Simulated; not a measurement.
Base system: TaS₂ in the CdI2 type structure (space group P-3m1, No. 164; a = 3.2778 Å, c = 5.5876 Å; layered, stacked along the Cartesian z axis; relaxed with 0.1 eV smearing). Axes: x lies along a and z along c of the hexagonal cell.

Calculations: DFT with PBEsol-D3(BJ), PAW potentials and a 420 eV plane-wave cutoff, no SOC, earlier PAW set.

For the base:

| Property | Value |
|---|---|
| Shortest interatomic distance | 2.445 Å |

It is then changed as follows: the cell is compressed by 2.63 % along z with no lateral relaxation; the atoms relax in the strained cell.

**Question.** What does the calculation give for the stress, energy relative to the base, shortest interatomic distance and largest internal atomic displacement after the change?

**Answer.** The stress (xx, yy, zz, yz, xz, xy; compression positive) comes out as (0.7, 0.7, 2.9, 0.0, 0.0, 0.0) GPa; the energy increases by 3.9 meV/atom; the shortest interatomic distance drops by 0.005 Å, from 2.445 Å to 2.440 Å; the largest internal atomic displacement is 0.033 Å.

Whether these cells are dynamically stable was not tested. All final runs are without spin polarisation. An odd electron count without spin: TaS2.
